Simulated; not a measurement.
**By hand: energy of configuration A over configuration B**

We look at the energy of configuration A over configuration B. The value is E(A) − E(B).

A: a supercell of 8 sites of W (bcc, Im-3m) with C off the lattice sites (4 W at 1.95 Å); spin state with PBE: run without spin.

B: a supercell of 8 sites of W (bcc, Im-3m) with C off the lattice sites (6 W at 1.91–2.14 Å); spin state with PBE: run without spin.

Setting: static, neutral cells (PAW) whose structures rest at the PBE level. The program runs with its PAW set soft_1. Other levels take these structures. Both cells keep the lattice of pure W relaxed with PBE, so the stress that C causes in these small cells isn't relieved, and at other levels the solids can be strained further, which adds to the spread. A dispersion term (D3(BJ), or D4 for r2SCAN) was computed beside these levels and is taken off wherever the name lacks it. Spin-orbit coupling is left out. Cell A has symmetry I-4m2 and got no random move, so less symmetric positions, which may lie lower, weren't tried. Cell B has symmetry I4/mmm and got no random move, so less symmetric positions, which may lie lower, weren't tried.

Total energies of the cells in eV, at zero smearing width. They compare only within one column; the weights balance every element.

```json
[
 {"cell": "A: W:C_i", "atoms": "9", "weight": "+1", "r2SCAN": "-83433.44934", "PBE+D3(BJ)": "-83340.00562"},
 {"cell": "B: W:C_i", "atoms": "9", "weight": "−1", "r2SCAN": "-83435.36432", "PBE+D3(BJ)": "-83341.80055"}
]
```

r2SCAN: (-83433.44934) − (-83435.36432) = 1.915 eV.

PBE+D3(BJ): (-83340.00562) − (-83341.80055) = 1.795 eV.

What follows from the r2SCAN value: A has C on the tetrahedral site and B on the octahedral one. In bcc metals the tetrahedral site is usually the saddle for carbon's jump between octahedral sites, and A was held there by symmetry, so it needn't be a state with a population of its own. The bare Boltzmann factor exp(−ΔE/k_BT) with ΔE = 1.915 eV is 6.8×10^-33 at 300 K and 2.2×10^-10 at 1000 K, which shows how rarely C would be found there.
